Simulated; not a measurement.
Base system: ZrO$_{2}$ in the fluorite structure (space group Fm-3m, No. 225; a = 5.1159 Å).

The other end (x = 1) is HfO2 in the fluorite structure (space group Fm-3m, No. 225): 11.04 Å³/atom, gap 3.75 eV; this end may not be an ambient phase.

Computed with plane-wave PAW DFT at the PBE level (unnamed code 420 eV), spin-orbit coupling left out.

Before the change:

The band gap is 3.32 eV.

It is then changed as follows: a fraction x = 0.5 of the Zr sites is given to Hf, ordered in a cell of 12 atoms (starting symmetry Pmmn) and fully relaxed.

Tabulated Pauling electronegativity and covalent radius: Zr 1.33, 1.75 Å; Hf 1.30, 1.75 Å.

Starting cell:

```
CELL_PARAMETERS angstrom
      0.00000    -2.55338    -2.55338
     -5.10677     0.00000     0.00000
      0.00000     5.10677    -5.10677
ATOMIC_POSITIONS crystal
  Hf 0.00000 0.00000 0.00000
  Zr 0.50000 0.50000 0.75000
  Zr 0.00000 0.00000 0.50000
  Hf 0.50000 0.50000 0.25000
  O  0.50000 0.75000 0.00000
  O  0.00000 0.25000 0.75000
  O  0.50000 0.75000 0.50000
  O  0.00000 0.25000 0.25000
  O  0.50000 0.25000 0.00000
  O  0.00000 0.75000 0.75000
  O  0.50000 0.25000 0.50000
  O  0.00000 0.75000 0.25000
```

Question: Estimate the effect on the mean first-shell distances.

Answer: The mean first-shell distances comes out as Zr–O 2.215 Å (end compound 2.215 Å), Hf–O 2.208 Å (end compound 2.207 Å).

Question: How does this affect the deviation of the volume from the linear?

Answer: The deviation of the volume from the linear (Vegard-type) interpolation comes out as 0.0 %.

Question: What happens to the band gap?

Answer: The band gap increases by 0.09 eV to 3.41 eV.

These are small ordered cells, not random alloys; other orderings at the same x differ. Spin-orbit coupling, missing from the scalar runs, can matter with Hf. No phonon test of stability was made. This is not the structure that ZrO2 has at room temperature and ambient pressure. This is not the structure that HfO2 has at room temperature and ambient pressure.
